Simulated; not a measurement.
Step 1 of the relaxation of P vacancy in zinc-blende BP, charge +1: positions (Å) and forces (eV/Å). Method: PBE, PAW (plane waves to 420 eV). 2×2×2 shifted k-points, no spin polarisation. The relaxation began from the geometry relaxed at the charge before, with small random moves.

```
63
Lattice="9.0968 0.0000 0.0000 0.0000 0.0000 -9.0968 0.0000 9.0968 0.0000" Properties=species:S:1:pos:R:3:forces:R:3 pbc="T T T"
B      0.0345    -0.0121     0.0164   -0.5324    0.3951   -0.2468
B     -0.1993     2.0925    -2.4677    0.5611    0.2997    0.2213
B      2.4659     2.0757     0.1584   -0.4662    1.2123    0.3088
B      2.2396    -0.0223    -2.2612    0.9953    0.2524   -0.0170
P      1.1903     1.1235    -3.3966   -1.1834    0.3183   -0.3328
P      3.4139     1.1693    -1.1576    0.1531   -0.9844   -0.3711
P      3.4372     3.4129    -3.3984   -0.8949    0.0577   -0.5402
B     -0.1344     4.7227     0.1695   -0.6114   -0.4161   -1.0307
B     -0.0035     6.8090    -2.2978    0.0657    0.4408    0.2455
B      2.2752     6.8077     0.0217    0.0935    0.5059   -0.3827
B      2.4242     4.7360    -2.4236    0.0235   -0.5583    0.2560
P      1.1431     7.9585    -1.1377   -0.2792   -0.5063    0.1806
P      1.1273     5.7109    -3.4431    0.1265   -0.3919    0.5312
P      3.4179     5.6690    -1.0851   -0.2365    0.5669   -0.7143
P      3.4144     7.9618    -3.4185   -0.1519   -0.0615    0.2621
B     -0.0065    -0.0086    -4.5607    0.2647    0.0717    0.1242
B     -0.0010     2.3135    -6.8159   -0.0017   -0.6268   -0.1812
B      2.2381     2.2765    -4.5705    0.9300    0.0500    0.4042
B      2.2913    -0.0087    -6.8129   -0.1368    0.0401    0.0933
P      1.1382     3.4155    -5.6901   -0.3755   -0.0039    0.2636
P      1.1455     1.1488    -7.9436   -0.2799   -0.2088   -0.0670
P      3.4174     1.1397    -5.6884   -0.1050    0.0093    0.1146
P      3.3859     3.4487    -7.9447    0.4430   -0.4735   -0.3223
B      0.0302     4.5342    -4.5354   -0.5430    0.2416   -0.3955
B     -0.0142     6.8298    -6.8116    0.0901    0.1153   -0.0207
B      2.2845     6.8265    -4.5591   -0.0362    0.2824   -0.1761
B      2.2393     4.5399    -6.8006    0.3508    0.5004   -0.3023
P      1.1382     7.9585    -5.6911    0.0315    0.0493    0.0419
P      1.1362     5.7111    -7.9673    0.2379   -0.3677    0.6487
P      3.4103     5.6909    -5.6863   -0.0402   -0.1498   -0.0778
P      3.4107     7.9631    -7.9551    0.0604   -0.1032   -0.0073
B      4.5546    -0.0057     0.0156    0.0195    0.0768   -0.3580
B      4.5517     2.2724    -2.3064    0.2359    0.2026    0.6053
B      6.7939     2.3073    -0.0080    0.1678   -0.5429   -0.0107
B      6.8143    -0.0048    -2.2900    0.0250   -0.0179    0.3116
P      5.6851     3.4154    -1.1406   -0.5851    0.0770    0.1110
P      5.6918     1.1389    -3.4134   -0.1072   -0.1668   -0.1623
P      7.9349     1.1612    -1.1181    0.4528   -0.5677    0.0657
P      7.9295     3.4307    -3.4388    0.3850    0.0432    0.5528
B      4.5590     4.5798     0.0081   -0.0712   -0.8254    0.0928
B      4.5609     6.8285    -2.2890   -0.2442   -0.0502    0.3060
B      6.8140     6.8265     0.0112    0.0776    0.1483   -0.2658
B      6.7931     4.5519    -2.2426    0.2784   -0.1664   -0.7539
P      5.6835     7.9576    -1.1416   -0.0232    0.1065    0.0980
P      5.6878     5.6842    -3.4083   -0.0930    0.0975   -0.1181
P      7.9338     5.6961    -1.1867    0.6660   -0.2271    0.9499
P      7.9645     7.9617    -3.4127   -0.0706    0.0803   -0.1297
B      4.5468     0.0002    -4.5458    0.0983    0.0711   -0.1029
B      4.5618     2.2640    -6.8188   -0.1825    0.2922    0.0072
B      6.8157     2.2666    -4.5522   -0.1404    0.0742   -0.3457
B      6.8280     0.0003    -6.8244    0.0003    0.0175   -0.0154
P      5.6835     3.4150    -5.6888   -0.0074   -0.0982    0.0183
P      5.6921     1.1366    -7.9585   -0.1301    0.1068   -0.0467
P      7.9625     1.1351    -5.6903    0.0847    0.2002    0.0469
P      7.9564     3.3784    -7.9912    0.1864    0.8596    0.4846
B      4.5533     4.5620    -4.5583    0.1148   -0.0991    0.0239
B      4.5560     6.8225    -6.8228   -0.1191    0.0155   -0.0425
B      6.8249     6.8286    -4.5511    0.0168   -0.0888    0.1234
B      6.8111     4.5604    -6.8130    0.2245   -0.2753   -0.1373
P      5.6879     7.9560    -5.6895   -0.0369    0.1224    0.0885
P      5.6892     5.6831    -7.9581    0.0815    0.2316    0.1130
P      7.9609     5.6890    -5.6811    0.1443   -0.2210    0.0322
P      7.9645     7.9623    -7.9581   -0.0020   -0.0325   -0.0521
```

The cell's energy here lies 0.56 eV above the relaxed end, reached after 5 steps.
